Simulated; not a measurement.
Starting structure for SiH3 on the 1x1 (0001) surface of hcp Ru, one in a 2x2 cell, started at the site 'bridge Ru-Ru (span 2.7 Å)'.

```xyz
20
Lattice="5.4428 0.0000 0.0000 -2.7214 4.7136 0.0000 0.0000 0.0000 25.5000" Properties=species:S:1:pos:R:3 pbc="T T T"
Ru     1.3607     0.7856     9.5965
Ru     0.0000     3.1424     9.5965
Ru     4.0821     0.7856     9.5965
Ru     2.7214     3.1424     9.5965
Ru     0.0000     1.5712    11.6704
Ru    -1.3607     3.9280    11.6704
Ru     2.7214     1.5712    11.6704
Ru     1.3607     3.9280    11.6704
Ru     1.3607     0.7856    13.8296
Ru     0.0000     3.1424    13.8296
Ru     4.0821     0.7856    13.8296
Ru     2.7214     3.1424    13.8296
Ru     0.0000     1.5712    15.9035
Ru    -1.3607     3.9280    15.9035
Ru     2.7214     1.5712    15.9035
Ru     1.3607     3.9280    15.9035
Si     0.6804     0.3928    18.1435
H      2.0804     0.3928    18.6435
H     -0.0196     1.6052    18.6435
H     -0.0197    -0.8196    18.6435
```

These are PBE (plane waves to 420 eV, PAW) values and carry that method's errors.

Model: 20-atom slab, 6.3 Å thick at the start under the adsorbate (thin: gaps and levels are the slab's own), 6x6x1 mesh, Fermi-Dirac 0.1 eV, dipole correction, 8 atoms held, the rest relaxed; no symmetry held; no spin, no spin-orbit, no U, no dispersion correction. Held atoms (counted from 1): 1, 2, 3, 4, 5, 6, 7, 8.

Which atoms move most when this structure relaxes, how far, and what energy is gained?

the energy falls by 1.54 eV. At the end it is bonded to 3 Ru. In PBE it is, or lies within 0.03 eV of, the lowest of the starts that converged. Moves over a fifth of the largest (Å, atoms counted from 1):

| atom | Δx | Δy | Δz |
|---|---|---|---|
| H20 | 1.39 | 1.49 | 0.55 |
| H18 | 0.69 | 1.43 | -0.99 |
| H19 | -0.03 | 0.23 | -0.99 |
| Si17 | 0.68 | 0.33 | -0.44 |

Path of the relaxation:

| step | E − E_final (eV) | largest force component (eV/Å) |
|---|---|---|
| 1 | 1.544 | 0.964 |
| 4 | 1.109 | 0.740 |
| 7 | 0.691 | 0.204 |
| 10 | 0.659 | 0.024 |
| 13 | 0.624 | 0.161 |
| 16 | 0.437 | 0.369 |
| 19 | 0.084 | 0.236 |
| 22 | 0.000 | 0.025 |
